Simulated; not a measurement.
# CsCl-type PdIn: polycrystal shear modulus by level of theory

No measured value is used here.

| level (code) | value (GPa) | cell (Å³/atom) |
|---|---|---|
| LDA | [?] | 16.61 |
| PBE | 27.2 | 18.05 |
| PBEsol | 33.8 | 17.12 |
| r²SCAN | 33.9 | 17.44 |

### Question
Some entries are withheld; supply them.

### Answer

- LDA, value (GPa): 35.3

The crystal itself was run without spin with r²SCAN; a magnetic state was not tried in that run. Each level is taken at its own relaxed cell. All levels use a 20×20×20 k mesh; the cutoff is 600 eV for r²SCAN and 520 eV for the others. The program's density-functional and Hartree–Fock values are scalar-relativistic unless marked +SOC, with PAW data made under PBE.
